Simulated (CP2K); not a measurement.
# A self-consistent single point of SiRu (P4mm, 2 atoms in the cell) with CP2K

Level of theory: LDA (Pade form), GPW, DZVP-MOLOPT-SR-GTH basis, GTH-PADE potentials (GTH_POTENTIALS) in CP2K 2026.2.

Input as run:

```
&GLOBAL
  PROJECT run
  RUN_TYPE ENERGY_FORCE
  PRINT_LEVEL MEDIUM
&END GLOBAL
&FORCE_EVAL
  METHOD Quickstep
  STRESS_TENSOR ANALYTICAL
  &DFT
    BASIS_SET_FILE_NAME BASIS_MOLOPT
    POTENTIAL_FILE_NAME GTH_POTENTIALS
    &QS
      METHOD GPW
      EPS_DEFAULT 1E-10
    &END QS
    &MGRID
      CUTOFF 500
      REL_CUTOFF 50
      NGRIDS 5
    &END MGRID
    &SCF
      SCF_GUESS ATOMIC
      EPS_SCF 1E-7
      MAX_SCF 100
      ADDED_MOS 5
      &DIAGONALIZATION
        ALGORITHM STANDARD
      &END DIAGONALIZATION
      &MIXING
        METHOD BROYDEN_MIXING
        ALPHA 0.3
        NBUFFER 8
      &END MIXING
      &SMEAR ON
        METHOD FERMI_DIRAC
        ELECTRONIC_TEMPERATURE [K] 1160.45
      &END SMEAR
    &END SCF
    &KPOINTS
      SCHEME MONKHORST-PACK 5 5 5
    &END KPOINTS
    &XC
      &XC_FUNCTIONAL PADE
      &END XC_FUNCTIONAL
    &END XC
    &PRINT
      &MO
        EIGENVALUES T
        OCCUPATION_NUMBERS T
        NDIGITS 8
        FILENAME mo
        &EACH
          QS_SCF 0
        &END EACH
        ADD_LAST NUMERIC
      &END MO
      &MULLIKEN ON
      &END MULLIKEN
    &END PRINT
  &END DFT
  &SUBSYS
    &CELL
      A 2.90153900 0.00000000 0.00000000
      B 0.00000000 2.90153900 0.00000000
      C 0.00000000 0.00000000 2.90153900
      PERIODIC XYZ
    &END CELL
    &COORD
      SCALED
      Si       0.50000000     0.50000000     0.51723200
      Ru       0.00000000     0.00000000     0.00000000
    &END COORD
    &KIND Si
      BASIS_SET DZVP-MOLOPT-SR-GTH-q4
      POTENTIAL GTH-PADE-q4
    &END KIND
    &KIND Ru
      BASIS_SET DZVP-MOLOPT-SR-GTH-q16
      POTENTIAL GTH-PADE-q16
    &END KIND
  &END SUBSYS
  &PRINT
    &FORCES ON
    &END FORCES
    &STRESS_TENSOR ON
    &END STRESS_TENSOR
  &END PRINT
&END FORCE_EVAL
```

Output (repeated stretches shortened):

```
 GLOBAL| Method name                                                        CP2K
 GLOBAL| Project name                                                        run
 GLOBAL| Run type                                                   ENERGY_FORCE

 CELL| Volume [angstrom^3]:                                            24.427850
 CELL| Vector a [angstrom]:       2.902     0.000     0.000   |a| =     2.901539
 CELL| Vector b [angstrom]:       0.000     2.902     0.000   |b| =     2.901539
 CELL| Vector c [angstrom]:       0.000     0.000     2.902   |c| =     2.901539
 CELL| Angle (b,c), alpha [degree]:                                    90.000000
 CELL| Angle (a,c), beta  [degree]:                                    90.000000
 CELL| Angle (a,b), gamma [degree]:                                    90.000000
 CELL| Numerically orthorhombic:                                             YES
 CELL| Periodicity                                                           XYZ

 DFT| Spin restricted Kohn-Sham (RKS) calculation                            RKS
 DFT| Multiplicity                                                             1
 DFT| Number of spin states                                                    1
 DFT| Charge                                                                   0
 DFT| XC density smoothing                                                  NONE
 DFT| XC derivatives                                                          PW

 QS| Method:                                                                 GPW
 QS| Density plane wave grid type                        NON-SPHERICAL FULLSPACE
 QS| Number of grid levels:                                                    5
 QS| Density cutoff [a.u.]:                                                250.0
 QS| Multi grid cutoff [a.u.]: 1) grid level                               250.0
   [... lines left out ...]
 BRILLOUIN| Wavefunction type                                            COMPLEX
 BRILLOUIN| List of Kpoints [2 Pi/Bohr]                                       63
 BRILLOUIN| Number           Weight            X              Y              Z
 BRILLOUIN|     1           0.01600       -0.40000       -0.40000       -0.40000
 BRILLOUIN|     2           0.01600       -0.40000       -0.40000       -0.20000
 BRILLOUIN|     3           0.01600       -0.40000       -0.40000        0.00000
   [... 60 lines left out ...]
 *******************************************************************************

 Extrapolation method: initial_guess

 Re-scaling the density matrix to get the right number of electrons
                  # Electrons              Trace(P)               Scaling factor
                           20                20.000                        1.000

 Number of electrons:                                                         20
 Number of occupied orbitals:                                                 10
 Number of molecular orbitals:                                                15

 Number of orbital functions:                                                 39
 Number of independent orbital functions:                                     39
 SCF WAVEFUNCTION OPTIMIZATION

  Step     Update method      Time    Convergence         Total energy    Change
     1 NoMix/Diag. 0.30E+00      -     2.65300201       -99.4051758789 -9.94E+01
     2 Broy./Diag. 0.30E+00      -     0.10948195      -100.1507444519 -7.46E-01
     3 Broy./Diag. 0.30E+00      -     0.02073643       -98.8181138533  1.33E+00
     4 Broy./Diag. 0.30E+00      -     0.03736164       -98.7634970856  5.46E-02
     5 Broy./Diag. 0.30E+00      -     0.00416880       -98.7306392807  3.29E-02
     6 Broy./Diag. 0.30E+00      -     0.00346181       -98.7395833744 -8.94E-03
     7 Broy./Diag. 0.30E+00      -     0.00020183       -98.7419803357 -2.40E-03
     8 Broy./Diag. 0.30E+00      -     0.00001762       -98.7420075839 -2.72E-05
     9 Broy./Diag. 0.30E+00      -     0.00004995       -98.7417162093  2.91E-04
    10 Broy./Diag. 0.30E+00      -     0.00000091       -98.7416789124  3.73E-05
    11 Broy./Diag. 0.30E+00      -     0.00000096       -98.7416755897  3.32E-06
    12 Broy./Diag. 0.30E+00      -     0.00000005       -98.7416749965  5.93E-07
  *** SCF run converged in    12 steps ***

  Electronic density on regular grids:        -19.9999999993        0.0000000007
  Core density on regular grids:               19.9999999985       -0.0000000015
  Total charge density on r-space grids:       -0.0000000008
  Total charge density g-space grids:          -0.0000000008

  Overlap energy of the core charge distribution:               0.00000000000158
  Self energy of the core charge distribution:               -178.20279869351964
  Core Hamiltonian energy:                                     42.20146264050067
  Hartree energy:                                              48.66519413107137
  Exchange-correlation energy:                                -11.40522588196231
  Electronic entropic energy:                                  -0.00030719258092
  Fermi energy:                                                 0.58863586846056

  Total energy:                                               -98.74167499651149
  Total energy (extrapolated to T->0):                        -98.74152140022103

                     Mulliken Population Analysis

 #  Atom  Element  Kind  Atomic population                           Net charge
       1     Si       1          4.491936                             -0.491936
       2     Ru       2         15.508064                              0.491936
 # Total charge                             20.000000                 -0.000000

 ENERGY| Total FORCE_EVAL ( QS ) energy [hartree]            -98.741674954641880

 FORCES| Atomic forces [hartree/bohr]
 FORCES|   Atom     x               y               z               |f|
 FORCES|      1 -2.30183736E-11 -2.30421426E-11 -3.65256494E-03   3.65256494E-03
 FORCES|      2 -1.42258632E-10 -1.42193798E-10  3.65267075E-03   3.65267075E-03
 FORCES| Sum    -1.65277006E-10 -1.65235941E-10  1.05804736E-07
 FORCES| Total atomic force                                       1.05804994E-07

 STRESS| Analytical stress tensor [bar]
 STRESS|                        x                   y                   z
 STRESS|      x       -9.92887586282E+04   2.31796400281E-05   5.75329276073E-05
 STRESS|      y        2.31796400281E-05  -9.92883294970E+04   5.75302081827E-05
 STRESS|      z        5.75329276073E-05   5.75302081827E-05  -1.00432590848E+05
 STRESS| 1/3 Trace                                            -9.96698929910E+04
```

The run converged in 12 iterations.

The starting cell comes from a database of computed structures (which also holds hypothetical and non-ambient phases and stackings), without a prior relaxation at this level. Its lattice was rescaled by up to half a per cent. One atom was moved a little off its site on purpose. Values carry the incompleteness of an atom-centred basis. With a pressure of about -10 GPa the cell is away from its equilibrium volume at this level.

Cost on one core of a shared machine: roughly 40 s.
